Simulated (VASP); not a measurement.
ZrN: stress against strain

ZrN (rock salt, Fm-3m, 11.807 Å³/atom and stress up to 0.07 GPa in the relaxed cell, cube axes along x, y and z) under an equal strain ε along x and y, with z held. PBEsol in VASP (plane waves, PAW), 600 eV, 16×16×16 Γ-centred mesh, Methfessel-Paxton smearing 0.10 eV; ions are relaxed, or left where forces stay under 0.02 eV/Å, within the symmetry of each cell. Stress is positive for a compressed cell.

Here s stands for strain and y for stress xx.

| strain (%) | stress xx (GPa) |
|---|---|
| -3.00 | ? |
| -1.50 | 11.42 |
| -1.00 | 7.33 |
| -0.50 | 3.51 |
| 0.00 | -0.07 |
| 0.50 | -3.41 |
| 1.00 | -6.53 |
| 1.50 | -9.45 |

Fit y of the 7 rows that show it with a straight line. Means: s 0, y 0.400. About the means, the sum of products is -48.625 and the sum of squares of s is 7.0000; the slope is their ratio. Least squares gives y = 0.400 - 6.9464·s. Residuals (row less fit): 0.600, -0.016, -0.363, -0.470, -0.337, 0.016, 0.570; standard error 0.480 (degrees of freedom: 5). The slope gives the elastic constants C11 + C12 = about 690 GPa.

Question: Estimate the missing y (s = -3.00); what did the run itself give?

Answer: y = 0.400 - 6.9464 × (-3.0) = 21.239 GPa. The calculation gives 25.40 GPa, 4.161 GPa above the prediction (11.9 % of the range of y in the table). The row lies outside the fitted rows, so this is an extrapolation. From the scatter of the fitted rows alone, a prediction at this place has a standard error of 0.748 GPa, so the miss is 5.6 times that.

A polynomial of degree 2 through the 12 other runs of the series gives 25.07 there, so most of the miss is curvature that the fit leaves out. In a metal these values are sensitive to mesh and smearing; energies are taken to zero smearing, stresses follow the free energy. The runs aren't spin-polarised. For ZrN: the electron count is odd and the run is not spin-polarised, which forces a metal. Rows are the converged runs of the series near zero and its far end, less any whose ions stayed unrelaxed beside relaxed ones; series whose fitted rows scatter by over a few per cent of the range, as at a crossing or softening among them, aren't shown in this form. Most that stay on the fit to the last digits aren't either.
